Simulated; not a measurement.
The starting structures come from a database of crystals and need not be the phases stable at ambient conditions.

Input:

```yaml
crystal:
  lattice:
    - [3.99359, 0.00000, 0.00000]
    - [-1.99680, 3.45855, 0.00000]
    - [0.00000, 0.00000, 6.58611]
  atoms:
    - { symbol: Ga, position: [0.33333, 0.66667, 0.99998] }
    - { symbol: Ga, position: [0.66667, 0.33333, 0.49998] }
    - { symbol: As, position: [0.33333, 0.66667, 0.37402] }
    - { symbol: As, position: [0.66667, 0.33333, 0.87402] }
```

Space group of this cell: P6_3mc, wurtzite. The cell is taken as given.

The numbers are results of r2SCAN (plane waves, PAW), not measurements.

The current runs along the normal of the first two printed vectors; no spin-orbit coupling. Scaled by the factor s: the length along the current (ions clamped). Meshes 12×12×6 and 12×12 across the current in all rows.

| s | mean pressure (GPa) | slowest mid-gap decay constant κ (1/Å) |
|---|---|---|
| 0.97 | 2.5 | ? |
| 1.00 | 0.0 | 0.058 |
| 1.03 | -1.9 | 0.045 |

Take the slope of the slowest mid-gap decay constant κ against ln s from the two given rows, extrapolate to s = 0.97, and say what the run there gives.

Slope = (0.045 − 0.058) / ln 1.03 = -0.440 1/Å. The line gives 0.058 + (-0.440) × ln 0.97 = 0.071 1/Å. The run gives 0.072 1/Å, which agrees with the line within the rounding of the rows.
